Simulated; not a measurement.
## I4mm Co5Ge7 with two functionals, pressure 0.7 GPa

The parent structure is Co₅Ge₇ (space group I4mm, No. 107; a = 7.639 Å, c = 5.804 Å; run as non-magnetic; a known phase of the Co–Ge system).

(Cell as relaxed with PBE.)

Levels (PAW): PBE (420 eV, no spin-orbit coupling); PBEsol (420 eV, no spin-orbit coupling).

Each level relaxes its own structure.

```tsv
base	PBE	PBEsol
volume per atom	14.11 Å³	13.52 Å³
lattice parameter a	7.639 Å	7.533 Å
band gap	zero	zero
```

Perturbation: a hydrostatic pressure of 0.7 GPa.

| quantity | PBE | PBEsol |
|---|---|---|
| lattice parameter a | 7.628 Å | ___ |
| c/a ratio | 0.760 | ___ |

**Question.** Given the PBE results, estimate those of PBEsol.

**Answer.** 
- lattice parameter a, PBEsol: 7.523 Å
- c/a ratio, PBEsol: 0.759

PBE's lattice parameter a lies 0.1043 Å above PBEsol's (1.4 %). Neither level is exact; PBEsol is the comparison here, not a measurement.

Load acts through the strain it causes; cell and atoms are relaxed under it. Stability against distortions was not tested. Starting moments died away, wholly or in part, for the base; another magnetic solution may exist. The final runs are not spin-polarised. An odd electron count without spin: Co5Ge7.
